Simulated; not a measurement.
The reference is HgTe in the zinc blende structure (space group F-43m, No. 216).

```
HgTe
1.0
    0.00000     3.28640     3.28640
    3.28640     0.00000     3.28640
    3.28640     3.28640     0.00000
Te Hg
1 1
Direct
  0.75000   0.75000   0.75000
  0.00000   0.00000   0.00000
```

Cartesian axes are those of the cell as printed.

Level of theory: Kohn–Sham DFT with the r2SCAN functional, run with PAW and 500 eV plane waves, scalar-relativistic without spin-orbit coupling.

Free-standing slabs (2 atom(s) a layer) normal to [110] with 15 Å of vacuum; in-plane cell held at bulk.

One change was made to it. Results:

| quantity | base | after |
|---|---|---|
| gap character | – | direct at Γ |
| band gap | zero | 0.98 eV |
| excess energy per area of both faces (slab less bulk energy over the cell's area: twice a surface energy) (uncertain by up to 0.04 J/m²) | – | 0.27 J/m² |
| valence-band top at Γ (three highest levels, from the VBM) | – | 0.00, -0.25, -0.64 eV |

Task: What was done to the base?
(A) 6 layers
(B) 2 layers
(C) 4 layers

Result: C, 4 layers. For comparison, the band gap in the other runs: 6 layers gives 0.61 eV; 2 layers gives 1.55 eV.

Slab and bulk use different k-meshes, which limits the precision of the excess energy. With Hg and Te present, leaving out spin-orbit coupling can change the band edges. No phonon test of stability was made. All final runs are without spin polarisation. Bulk zinc blende HgTe is a zero-gap semimetal in experiment too; the gaps of the slabs come from confinement in thin layers, and their size depends on the functional. Labels are those of the standard path for the cell's own space group.
